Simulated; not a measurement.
Consider PbTiO3 (space group P4mm, No. 99; a = 3.838 Å, c = 4.785 Å).

All numbers come from PBE, PAW, 420 eV (scalar-relativistic without spin-orbit coupling), earlier PAW set.

For the base:

```
Property                       Value
-------------------  ---------------
Smallest direct gap          2.89 eV
Band gap                     1.98 eV
Gap character        indirect, X → Z
```

Modification: an isotropic linear strain of −5.06 %; the atoms relax in the strained cell.

### Question
Estimate the effect on the smallest direct gap.

### Answer
The smallest direct gap shrinks by 0.358 eV to 2.54 eV.

### Question
Estimate the effect on the band gap.

### Answer
The band gap falls by 0.363 eV to 1.61 eV.

### Question
What happens to the energy relative to the base?

### Answer
The energy rises by 107 meV/atom.

### Question
What does the calculation give for the gap character after the change?

### Answer
The gap character stays indirect, X → Z.

### Question
What happens to the largest internal atomic displacement?

### Answer
The largest internal atomic displacement is 0.167 Å.

Spin-orbit coupling, missing from the scalar runs, can matter with Pb. Whether these cells are dynamically stable was not tested. All final runs are without spin polarisation.
